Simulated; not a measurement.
Sc on the 1x1 (111) surface of rock-salt TiN (cut with top plane Ti), one in a 3x3 cell, energies for each (70.3 Å²). Energies are against an atom of hcp Sc, without zero-point or thermal terms; each row is named by its start.

Host crystal: rock-salt TiN, a metal or without a clear band gap (PBE).

All values below come from PBE (plane waves to 420 eV, PAW).

Model: 64-atom slab, 7.2 Å thick at the start under the adsorbate (thin: gaps and levels are the slab's own), 4x4x1 mesh, Fermi-Dirac 0.1 eV, dipole correction, 27 atoms held, the rest relaxed; each run with such symmetry as its start has; no spin, no spin-orbit, no U, no dispersion correction.

A negative adsorption energy means that the adsorbate is more stable on the surface than in its reference. Heights count from the host atoms within 0.3 Å of the top one.

```tsv
starting site	E_ads (eV)	height (Å)	nearest host atom (Å)	bonded to	Δ work function (eV)	lateral drift (Å)
top Ti	…	2.25	Ti 2.38	1 Ti (next Ti at 3.71 Å)	-1.34	0.0
hollow Ti-Ti-Ti over Ti at depth 2.3 Å	…	2.26	Ti 2.86	3 Ti	-1.37	0.0
```

Problem. Some entries are withheld; supply them.

Solution. 
- top Ti, E_ads (eV): 0.02
- hollow Ti-Ti-Ti over Ti at depth 2.3 Å, E_ads (eV): -0.08
